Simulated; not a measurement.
## Convergence test for Sn3P4 (C2, 7 atoms in the cell)

```xyz
7
Lattice="3.4384 -2.5002 0.0000 3.4384 2.5002 0.0000 -2.7032 0.0000 10.2836" Properties=species:S:1:pos:R:3 pbc="T T T"
Sn     3.4384     2.2587     0.0000
Sn    -0.2814    -0.0340     6.4586
Sn     4.4550    -0.0340     3.8250
P      1.5319     1.2124     1.4969
P      2.6417     1.2124     8.7867
P      1.8977    -0.0189     3.1972
P      2.2759    -0.0189     7.0864
```

Computed with PBEsol, default PAW files made with PBE (plane waves).

The starting cell comes from a database of computed structures (which also holds hypothetical and non-ambient phases and stackings), without a prior relaxation at this level. Its lattice was rescaled by a random factor within 2.5 % of one. The program's pressure includes its estimate of the finite-basis (Pulay) stress. The run gives no clean gap (levels at the Fermi energy touch, overlap or are partly filled at this smearing), which alone does not show that the compound is a metal.

Held fixed: hamiltonian.xc = pbesol; hamiltonian.pseudopotentials = {kind: paw} (the program's default PAW files); scf.occupations.method = methfessel_paxton; scf.occupations.width = 0.2 eV.

ΔF is the free energy per atom less that of the last row (16 16 7).

```
kpoints.mp_grid.grid  ΔF (meV/atom)  pressure (GPa)  largest force (eV/Å)  k-points  iterations
--------------------  -------------  --------------  --------------------  --------  ----------
1 1 1                        1706.7           19.03                 2.302         1           9
2 2 1                          12.8            2.22                 1.004         3           7
3 3 1                          -2.9            1.44                 0.876         4           7
3 3 2                         -11.5            1.37                 0.725         8           7
4 4 2                         -11.9            1.30                 0.600        14           7
5 5 2                          -4.3            1.44                 0.606        18           7
6 6 3                           2.4            1.50                 0.564        34           8
7 7 3                          1.97            1.50                 0.561        44           8
8 8 3                          0.30            1.48                 0.575        57           8
9 9 4                         -0.27            1.47                 0.570        95           8
11 11 5                       -0.15            1.47                 0.572       168           8
13 13 5                        0.12            1.47                 0.567       231           8
16 16 7                        0.00            1.47                 0.571       481           8
```

Energy within 10 meV/atom of the last row: from kpoints.mp_grid.grid = 5 5 2 on; the one before it is off by 12 meV/atom.

Keys are those of the program.
